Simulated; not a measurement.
# A computed series for SiO2: alloy series

Take SiO2 in the rutile structure (space group P4_2/mnm, No. 136; a = 4.185 Å, c = 2.669 Å) as the base.

The other end (x = 1) is SiS$_{2}$ in the rutile structure (space group P4_2/mnm, No. 136; a hypothetical phase, not in the database extracts checked): 17.76 Å³/atom, gap 0.32 eV; this end may not be an ambient phase.

S replaces a fraction x of O; each row is one arrangement (x, atoms in the cell, starting space group or random), fully relaxed.

Level of theory: r2SCAN (PAW; 500 eV plane waves; scalar-relativistic without spin-orbit coupling).

Before the change:

| Quantity | Value |
|---|---|
| Band gap | 6.51 eV |

Task: The aim is a band gap between 1.93 eV and 2.08 eV. Which of these changes reaches it?
(A) x(S) = 0.5, 12 atoms, Pm
(B) x(S) = 0.375, 12 atoms, Pm
(C) x(S) = 0.75, 12 atoms, Cc

Result: C, x(S) = 0.75, 12 atoms, Cc. It gives 1.98 eV; x(S) = 0.5, 12 atoms, Pm gives 1.18 eV; x(S) = 0.375, 12 atoms, Pm gives 1.70 eV. Changes not listed may reach it too

Each cell is one ordered arrangement of few atoms, which overstates ordering effects compared with a random alloy. Whether these cells are dynamically stable was not tested. Under x(S) = 0.5, 12 atoms, Pm, x(S) = 0.375, 12 atoms, Pm and x(S) = 0.75, 12 atoms, Cc the cell changed shape so far that it is another structure.
